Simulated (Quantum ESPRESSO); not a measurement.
## How a calculation on Sc2S3O12 (R-3c, 34 atoms in the cell) responds to its settings

```yaml
crystal:
  lattice:
    - [4.39536, -2.53767, 7.56436]
    - [0.00000, 5.07533, 7.56436]
    - [-4.39536, -2.53767, 7.56436]
  atoms:
    - { symbol: Sc, position: [0.14411, 0.14411, 0.14411] }
    - { symbol: Sc, position: [0.85589, 0.85589, 0.85589] }
    - { symbol: Sc, position: [0.35589, 0.35589, 0.35589] }
    - { symbol: Sc, position: [0.64411, 0.64411, 0.64411] }
    - { symbol: S, position: [0.03655, 0.46344, 0.75000] }
    - { symbol: S, position: [0.96344, 0.53656, 0.25000] }
    - { symbol: S, position: [0.75000, 0.03655, 0.46344] }
    - { symbol: S, position: [0.25000, 0.96344, 0.53656] }
    - { symbol: S, position: [0.46344, 0.75000, 0.03655] }
    - { symbol: S, position: [0.53656, 0.25000, 0.96344] }
    - { symbol: O, position: [0.22769, 0.99150, 0.37427] }
    - { symbol: O, position: [0.77231, 0.00850, 0.62573] }
    - { symbol: O, position: [0.37427, 0.22769, 0.99150] }
    - { symbol: O, position: [0.62573, 0.77231, 0.00850] }
    - { symbol: O, position: [0.99150, 0.37427, 0.22769] }
    - { symbol: O, position: [0.00850, 0.62573, 0.77231] }
    - { symbol: O, position: [0.12573, 0.50850, 0.27231] }
    - { symbol: O, position: [0.87427, 0.49150, 0.72769] }
    - { symbol: O, position: [0.50850, 0.27231, 0.12573] }
    - { symbol: O, position: [0.49150, 0.72769, 0.87427] }
    - { symbol: O, position: [0.27231, 0.12573, 0.50850] }
    - { symbol: O, position: [0.72769, 0.87427, 0.49150] }
    - { symbol: O, position: [0.06369, 0.29849, 0.91382] }
    - { symbol: O, position: [0.93631, 0.70151, 0.08618] }
    - { symbol: O, position: [0.91382, 0.06369, 0.29849] }
    - { symbol: O, position: [0.08618, 0.93631, 0.70151] }
    - { symbol: O, position: [0.29849, 0.91382, 0.06369] }
    - { symbol: O, position: [0.70151, 0.08618, 0.93631] }
    - { symbol: O, position: [0.58618, 0.20151, 0.43631] }
    - { symbol: O, position: [0.41382, 0.79849, 0.56369] }
    - { symbol: O, position: [0.20151, 0.43631, 0.58618] }
    - { symbol: O, position: [0.79849, 0.56369, 0.41382] }
    - { symbol: O, position: [0.43631, 0.58618, 0.20151] }
    - { symbol: O, position: [0.56369, 0.41382, 0.79849] }
```

Base run A: PBEsol, PseudoDojo standard norm-conserving (PBESOL) pseudopotentials run with Quantum ESPRESSO, self-consistent single point.

Its settings: ecutwfc = 85 Ry; occupations = fixed; potentials = {Sc: Sc.upf, S: S.upf, O: O.upf}; K_POINTS = automatic 2 2 2 0 0 0; nbnd = 118; conv_thr = 1e-10 Ry.

The starting cell comes from a database of computed structures (which also holds hypothetical and non-ambient phases and stackings), without a prior relaxation at this level. Its lattice was rescaled by a random factor within 2.5 % of one.

ΔF is the free energy per atom less that of run A. 

Run A gave: pressure (GPa) 0.62; largest force (eV/Å) 0.605; gap on the mesh (eV) 4.511; k-points 4.

Runs:
- B: K_POINTS = automatic 1 1 1 0 0 0
- C: K_POINTS = automatic 1 1 1 1 1 1
- D: K_POINTS = automatic 2 2 2 1 1 1

Question: What does run D change against A?

Answer: The free energy is nearly the same (within 1 meV/atom), the pressure stays at 0.62 GPa, the largest force stays at 0.605 eV/Å and the gap on the mesh goes from 4.511 to 4.535 eV.

Question: What does run B change against A?

Answer: The free energy goes up by 4.1 meV/atom, the pressure hardly changes (0.62 to 0.71 GPa), the largest force goes from 0.605 to 0.594 eV/Å and the gap on the mesh goes from 4.511 to 4.489 eV.

Question: What does run C change against A?

Answer: The free energy goes down by 2.9 meV/atom, the pressure hardly changes (0.62 to 0.61 GPa), the largest force goes from 0.605 to 0.620 eV/Å and the gap on the mesh goes from 4.511 to 4.630 eV.

```csv
run,ΔF (meV/atom),pressure (GPa),largest force (eV/Å),gap on the mesh (eV),k-points
A,0.00,0.62,0.605,4.511,4
B,4.1,0.71,0.594,4.489,1
C,-2.9,0.61,0.620,4.630,1
D,-0.01,0.62,0.605,4.535,2
```
